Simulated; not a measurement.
## What pressure 1.5 GPa does to KFe2As2

Start from KFe2As2 (space group I4/mmm, No. 139; a = 3.682 Å, c = 13.863 Å; ferromagnetic; a cell from a computed database, its experimental status unchecked).

The change: a hydrostatic pressure of 1.5 GPa.

Method: PBEsol (PAW; 420 eV plane waves; without spin-orbit coupling). k-mesh 16×16×16 (Γ-centred); smearing 0.05 eV (Fermi–Dirac).

```json
[
 {"quantity": "density", "base": "5.31 g/cm³", "changed": "5.46 g/cm³", "shift": "+0.15 g/cm³"},
 {"quantity": "lattice parameter a", "base": "3.682 Å", "changed": "3.663 Å", "shift": "-0.019 Å"},
 {"quantity": "c/a ratio", "base": "3.765", "changed": "3.717", "shift": "-0.048"},
 {"quantity": "shortest interatomic distance", "base": "2.306 Å", "changed": "2.300 Å", "shift": "-0.006 Å"},
 {"quantity": "enthalpy H = E + PV relative to the base's energy", "base": "–", "changed": "+0.17 eV/atom", "shift": "–"},
 {"quantity": "band gap", "base": "zero", "changed": "zero", "shift": "–"},
 {"quantity": "magnetic state", "base": "ferromagnetic", "changed": "ferromagnetic", "shift": "–"},
 {"quantity": "largest site moment", "base": "0.81 μB", "changed": "0.81 μB", "shift": "0.00 μB"}
]
```

Cost of the whole job for the changed cell (relaxation, final SCF and bands): about 13 core-minutes (a rough figure).

The magnetic state is the one reached from the starting moments; the real material's order can differ, and small cells can't hold many antiferromagnetic ones. Load acts through the strain it causes; cell and atoms are relaxed under it. Stability against distortions was not tested.
